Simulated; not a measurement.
A structure of hexagonal WC (1 0 0) on tetragonal BaTiO3 (1 0 0) (film strained to the substrate, started from cuts of the bulks and a machine-learned relaxation; slabs Ba3Ti4O11 and W8C8, which can lie off the formulas) off equilibrium:

```yaml
crystal:
  lattice:
    - [4.20263, 0.00005, -0.09580]
    - [-0.00127, 3.98551, -0.04163]
    - [0.11007, 0.05713, 24.83006]
  atoms:
    - { symbol: Ba, position: [0.89331, 0.99461, 0.11549] }
    - { symbol: Ti, position: [0.40891, 0.47615, 0.03805] }
    - { symbol: O, position: [0.83303, 0.50471, 0.03796] }
    - { symbol: O, position: [0.36228, 0.50383, 0.12034] }
    - { symbol: O, position: [0.35540, 0.01449, 0.03866] }
    - { symbol: Ba, position: [0.91034, 0.99149, 0.27704] }
    - { symbol: Ti, position: [0.42083, 0.49171, 0.19576] }
    - { symbol: O, position: [0.85325, 0.49345, 0.19849] }
    - { symbol: O, position: [0.38136, 0.49197, 0.28064] }
    - { symbol: O, position: [0.37386, 0.99617, 0.19974] }
    - { symbol: Ba, position: [0.91560, 0.00537, 0.43989] }
    - { symbol: Ti, position: [0.43368, 0.49464, 0.35578] }
    - { symbol: O, position: [0.86653, 0.49162, 0.35909] }
    - { symbol: O, position: [0.38789, 0.49948, 0.44196] }
    - { symbol: O, position: [0.38607, 0.99151, 0.36030] }
    - { symbol: Ti, position: [0.43237, 0.53193, 0.51617] }
    - { symbol: O, position: [0.85783, 0.50968, 0.52180] }
    - { symbol: O, position: [0.37553, 0.00299, 0.52600] }
    - { symbol: W, position: [0.53438, 0.26463, 0.62560] }
    - { symbol: W, position: [0.03935, 0.76413, 0.62313] }
    - { symbol: C, position: [0.53918, 0.76606, 0.65587] }
    - { symbol: C, position: [0.03827, 0.26727, 0.65553] }
    - { symbol: W, position: [0.79433, 0.52864, 0.72468] }
    - { symbol: W, position: [0.29344, 0.02858, 0.72481] }
    - { symbol: C, position: [0.79687, 0.03111, 0.75901] }
    - { symbol: C, position: [0.29754, 0.53046, 0.75882] }
    - { symbol: W, position: [0.05403, 0.78279, 0.82657] }
    - { symbol: W, position: [0.55396, 0.28478, 0.82665] }
    - { symbol: C, position: [0.05874, 0.28506, 0.86033] }
    - { symbol: C, position: [0.55753, 0.78471, 0.86024] }
    - { symbol: W, position: [0.31386, 0.03532, 0.92911] }
    - { symbol: W, position: [0.81374, 0.53532, 0.92915] }
    - { symbol: C, position: [0.32051, 0.53440, 0.95420] }
    - { symbol: C, position: [0.81830, 0.03530, 0.94970] }
```

All values below come from PBE (plane waves to 420 eV, PAW). Scalar-relativistic, without spin–orbit coupling; the runs are not spin-polarised. Its k-point mesh 7×8×1, Fermi–Dirac width 0.05 eV.

Task: What forces act on the atoms (eV/Å, in the order given), and what is the pressure?

Result: 
```
atom      Fx      Fy      Fz
----  ------  ------  ------
Ba1    0.037  -0.019  -0.279
Ti2   -0.224   0.024  -0.432
O3     0.215   0.066   0.122
O4    -0.038   0.027   0.178
O5    -0.047  -0.041   0.111
Ba6   -0.009   0.040  -0.010
Ti7   -0.033  -0.023  -0.124
O8    -0.008   0.020   0.082
O9    -0.030   0.047   0.035
O10    0.001   0.058   0.071
Ba11   0.015   0.098  -0.022
Ti12  -0.068   0.065  -0.098
O13   -0.020   0.040   0.161
O14   -0.172  -0.013  -0.391
O15   -0.012   0.069   0.168
Ti16  -0.410  -0.003   0.682
O17    0.604   0.296   0.459
O18    0.009   0.467   0.550
W19    0.053  -0.324  -0.410
W20   -0.049  -0.162  -0.193
C21   -0.160  -0.216   0.067
C22   -0.042   0.019  -0.080
W23    0.038  -0.066  -0.389
W24    0.137  -0.151  -0.418
C25    0.042  -0.063   0.000
C26   -0.003  -0.005  -0.001
W27    0.043   0.008  -0.053
W28    0.009  -0.107  -0.031
C29    0.043  -0.052  -0.173
C30   -0.051  -0.032  -0.154
W31   -0.024   0.026  -0.063
W32    0.077   0.037  -0.130
C33    0.024  -0.076   0.610
C34    0.051  -0.056   0.155
```

Pressure: -1.25 GPa.
